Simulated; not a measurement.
A computed series for MgAl2C2: pressure series

Start from MgAl2C2 (space group P-3m1, No. 164; a = 3.391 Å, c = 5.825 Å; a cell from a computed database, its experimental status unchecked).

Cell and atoms are relaxed at each pressure.

Calculations: PBE (plane waves to 420 eV, PAW, no SOC).

Candidates:
(a) pressure −2 GPa
(b) pressure 3 GPa
(c) pressure 30 GPa

Base values:

```
Item                   Value
-------------------  -------
Smallest direct gap  2.98 eV
```

**Question.** Order them by smallest direct gap, highest first.

**Answer.** (c) pressure 30 GPa (3.21 eV), (b) pressure 3 GPa (3.01 eV), (a) pressure −2 GPa (2.95 eV)

Load acts through the strain it causes; cell and atoms are relaxed under it. Whether these cells are dynamically stable was not tested. No other phases were tried under pressure.

The program is a code for electronic structure.
